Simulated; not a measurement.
Here is the system:

```
CELL_PARAMETERS angstrom
      2.68755     0.00000     0.00000
      0.00000     2.68755     0.00000
      0.00000     0.00000     2.68755
ATOMIC_POSITIONS crystal
  As 0.50000 0.50000 0.50000
```

Computed with r2SCAN, rigid bands (plane waves, PAW, scalar-relativistic). Condition of this run: functional r2SCAN on the same cell. Cell: cell and atoms relaxed with PBEsol.

**Question.** Predict the product ρ₀λ of resistivity and mean free path that follows from the Fermi surface's area.

**Answer.** 5.7 ×10⁻¹⁶ Ω·m².

**Question.** And the Drude plasma energy and the root-mean-square Fermi velocity at 300 K?

**Answer.** 12.5 eV; 1.7e6 m/s.

A metal at this level (no band gap); rigid bands, thermally averaged at 300 K, both spins. Spin-orbit coupling is left out. τ is one relaxation time for all states; the product of resistivity and mean free path takes one path for all states instead.

As (Pm-3m) is not the form stable at room temperature and pressure; it is a metastable, high-pressure, high- or low-temperature or hypothetical form.
